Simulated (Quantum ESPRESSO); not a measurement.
## A self-consistent single point of HfCuSi₂ (P4/nmm, 8 atoms in the cell) with Quantum ESPRESSO

Computed with PBEsol, GBRV 1.5 ultrasoft (PBESOL) pseudopotentials (plane waves; Quantum ESPRESSO).

This input was run:

```fortran
&control
  calculation = 'scf',
  prefix = 'HfCuSi2',
  outdir = './work',
  pseudo_dir = './',
  tprnfor = .true.,
  tstress = .true.,
/
&system
  ibrav = 6,
  A = 3.661380000,
  C = 8.963530000,
  nat = 8,
  ntyp = 3,
  ecutwfc = 50,
  ecutrho = 400,
  occupations = 'smearing',
  smearing = 'fermi-dirac',
  degauss = 0.0099958,
/
&electrons
  conv_thr = 1.0d-9,
  mixing_beta = 0.7,
/
ATOMIC_SPECIES
Hf   178.4900  hf_pbesol_v1.uspp.F.UPF
Si    28.0850  si_pbesol_v1.uspp.F.UPF
Cu    63.5460  cu_pbesol_v1.2.uspp.F.UPF
ATOMIC_POSITIONS crystal
Hf    0.000000000    0.500000000    0.265850000
Hf    0.500000000    0.000000000    0.734150000
Si    0.500000000    0.500000000    0.500000000
Si    0.000000000    0.000000000    0.500000000
Si    0.500000000    0.000000000    0.170180000
Si    0.000000000    0.500000000    0.829820000
Cu    0.000000000    0.000000000    0.000000000
Cu    0.500000000    0.500000000    0.000000000
K_POINTS automatic
8 8 3  0 0 0
```

Output, abridged:

```
     G-vector sticks info
     --------------------
     sticks:   dense  smooth     PW     G-vecs:    dense   smooth      PW
     Sum        1533     761    225               109359    38709    6305

     bravais-lattice index     =            6
     lattice parameter (alat)  =       6.9190  a.u.
     unit-cell volume          =     810.8962 (a.u.)^3
     number of atoms/cell      =            8
     number of atomic types    =            3
     number of electrons       =        78.00
     number of Kohn-Sham states=           47
     kinetic-energy cutoff     =      50.0000  Ry
     charge density cutoff     =     400.0000  Ry
     scf convergence threshold =      1.0E-09
     mixing beta               =       0.7000
     number of iterations used =            8  plain     mixing
     Exchange-correlation= SLA  PW   PSX  PSC
                           (   1   4  10   8   0   0   0)

     crystal axes: (cart. coord. in units of alat)
               a(1) = (   1.000000   0.000000   0.000000 )
               a(2) = (   0.000000   1.000000   0.000000 )
               a(3) = (   0.000000   0.000000   2.448129 )

     reciprocal axes: (cart. coord. in units 2 pi/alat)
               b(1) = (  1.000000  0.000000  0.000000 )
               b(2) = (  0.000000  1.000000  0.000000 )
               b(3) = (  0.000000  0.000000  0.408475 )

     ./hf_pbesol_v1.uspp.F.UPF
     Pseudo is Ultrasoft + core correction, Zval = 12.0
     Using radial grid of  921 points,  8 beta functions with:
     Q(r) pseudized with  6 coefficients,  rinner =    1.200   1.200   1.200
                                                       1.200   1.200   1.200
                                                       1.200

     ./si_pbesol_v1.uspp.F.UPF
     Pseudo is Ultrasoft + core correction, Zval =  4.0
     Using radial grid of  899 points,  6 beta functions with:
     Q(r) pseudized with  8 coefficients,  rinner =    0.900   0.900   0.900
                                                       0.900   0.900

     ./cu_pbesol_v1.2.uspp.F.UPF
     Pseudo is Ultrasoft + core correction, Zval = 19.0
     Using radial grid of  867 points,  6 beta functions with:
     Q(r) pseudized with  8 coefficients,  rinner =    1.150   1.150   1.150
                                                       1.150   1.150

     atomic species   valence    mass     pseudopotential
     Hf               12.00   178.49000     Hf( 1.00)
     Si                4.00    28.08500     Si( 1.00)
     Cu               19.00    63.54600     Cu( 1.00)

     16 Sym. Ops., with inversion, found ( 8 have fractional translation)

   Cartesian axes

     site n.     atom                  positions (alat units)
         1        Hf     tau(   1) = (   0.0000000   0.5000000   0.6508351  )
         2        Hf     tau(   2) = (   0.5000000   0.0000000   1.7972938  )
         3        Si     tau(   3) = (   0.5000000   0.5000000   1.2240644  )
         4        Si     tau(   4) = (   0.0000000   0.0000000   1.2240644  )
         5        Si     tau(   5) = (   0.5000000   0.0000000   0.4166226  )
         6        Si     tau(   6) = (   0.0000000   0.5000000   2.0315063  )
         7        Cu     tau(   7) = (   0.0000000   0.0000000   0.0000000  )
         8        Cu     tau(   8) = (   0.5000000   0.5000000   0.0000000  )

     number of k points=    30  Fermi-Dirac smearing, width (Ry)=  0.0100
                       cart. coord. in units 2pi/alat
        k(    1) = (   0.0000000   0.0000000   0.0000000), wk =   0.0104167
        k(    2) = (   0.0000000   0.0000000   0.1361584), wk =   0.0208333
        k(    3) = (   0.0000000   0.1250000   0.0000000), wk =   0.0416667
   [... 27 lines left out ...]

     Dense  grid:   109359 G-vectors     FFT dimensions: (  48,  48, 108)

     Smooth grid:    38709 G-vectors     FFT dimensions: (  32,  32,  80)

     Initial potential from superposition of free atoms

     starting charge      71.9974, renormalised to      78.0000

     negative rho (up, down):  2.313E-01 0.000E+00

     Self-consistent Calculation

     iteration #  1     ecut=    50.00 Ry     beta= 0.70
     Davidson diagonalization with overlap
     ethr =  1.00E-02,  avg # of iterations =  6.2

     negative rho (up, down):  2.094E-01 0.000E+00

     total energy              =    -908.63693413 Ry
     estimated scf accuracy    <     314.38495311 Ry

     iteration #  2     ecut=    50.00 Ry     beta= 0.70
     Davidson diagonalization with overlap
     ethr =  1.00E-02,  avg # of iterations = 13.6

     negative rho (up, down):  1.628E-01 0.000E+00

     total energy              =   -1143.00262622 Ry
     estimated scf accuracy    <    1393.82030819 Ry

     iteration #  3     ecut=    50.00 Ry     beta= 0.70
     Davidson diagonalization with overlap
     ethr =  1.00E-02,  avg # of iterations =  7.8

     negative rho (up, down):  2.077E-01 0.000E+00

     total energy              =   -1174.37140685 Ry
     estimated scf accuracy    <     262.37045101 Ry

   [... 17 blocks of this kind left out ...]

     iteration # 21     ecut=    50.00 Ry     beta= 0.70
     Davidson diagonalization with overlap
     ethr =  5.86E-10,  avg # of iterations =  3.1

     negative rho (up, down):  2.249E-01 0.000E+00

     total energy              =   -1162.66358002 Ry
     estimated scf accuracy    <          2.3E-09 Ry

     iteration # 22     ecut=    50.00 Ry     beta= 0.70
     Davidson diagonalization with overlap
     ethr =  2.91E-12,  avg # of iterations =  7.1

     negative rho (up, down):  2.249E-01 0.000E+00

     End of self-consistent calculation

          k = 0.0000 0.0000 0.0000 (  4791 PWs)   bands (ev):

   -99.6623 -99.6545 -57.2290 -57.2201 -57.1981 -57.1981 -57.1532 -57.1532
   -48.0525 -48.0524 -16.8208 -16.8079 -16.7286 -16.7286 -16.7278 -16.7278
     1.5333   3.0614   3.9253   7.7628   7.7874   8.7437   8.7437   8.8391
     9.4692  10.0492  10.0492  10.0970  10.3680  10.6229  10.8943  10.9247
    10.9247  11.1097  11.5444  12.2886  12.2886  12.5748  14.7344  14.7344
    14.7427  15.7555  15.8475  16.0750  16.0750  16.7218  18.0428

          k = 0.0000 0.0000 0.1362 (  4834 PWs)   bands (ev):

   -99.6623 -99.6545 -57.2290 -57.2201 -57.1981 -57.1981 -57.1532 -57.1532
   -48.0525 -48.0524 -16.8189 -16.8099 -16.7286 -16.7286 -16.7278 -16.7278
     1.7126   2.4897   4.5514   7.0785   8.1726   8.7387   8.7387   8.8392
     9.5545   9.5899  10.0502  10.0502  10.5035  10.6299  11.0008  11.0008
    11.1094  11.3785  11.9758  12.1235  12.1235  12.2967  14.6032  15.0026
    15.0026  15.7109  15.8312  15.8948  15.9727  15.9727  17.2199

   [... 28 blocks of this kind left out ...]

     the Fermi energy is    13.3351 ev

!    total energy              =   -1162.66358003 Ry
     estimated scf accuracy    <          4.4E-10 Ry
     smearing contrib. (-TS)   =      -0.01210367 Ry
     internal energy E=F+TS    =   -1162.65147636 Ry

     The total energy is F=E-TS. E is the sum of the following terms:
     one-electron contribution =   -1100.13190350 Ry
     hartree contribution      =     587.30787727 Ry
     xc contribution           =    -244.91271447 Ry
     ewald contribution        =    -404.91473566 Ry

     convergence has been achieved in  22 iterations

     negative rho (up, down):  2.249E-01 0.000E+00

     Forces acting on atoms (cartesian axes, Ry/au):

     atom    1 type  1   force =     0.00000000    0.00000000   -0.00293431
     atom    2 type  1   force =     0.00000000    0.00000000    0.00293431
     atom    3 type  2   force =     0.00000000    0.00000000    0.00000000
     atom    4 type  2   force =     0.00000000    0.00000000    0.00000000
     atom    5 type  2   force =     0.00000000    0.00000000    0.00770200
     atom    6 type  2   force =     0.00000000    0.00000000   -0.00770200
     atom    7 type  3   force =     0.00000000    0.00000000    0.00000000
     atom    8 type  3   force =     0.00000000    0.00000000    0.00000000

     Total force =     0.011656     Total SCF correction =     0.000022

     negative rho (up, down):  2.249E-01 0.000E+00
          total   stress  (Ry/bohr**3)                   (kbar)     P=      -16.59
  -0.00009634   0.00000000   0.00000000          -14.17        0.00        0.00
   0.00000000  -0.00009634   0.00000000            0.00      -14.17        0.00
   0.00000000   0.00000000  -0.00014568            0.00        0.00      -21.43

   JOB DONE.
```

The run converged in 22 iterations.

The starting cell comes from a database of computed structures (which also holds hypothetical and non-ambient phases and stackings), without a prior relaxation at this level. Spin polarisation is off.

Cost on one core of a shared machine: roughly 4 min.
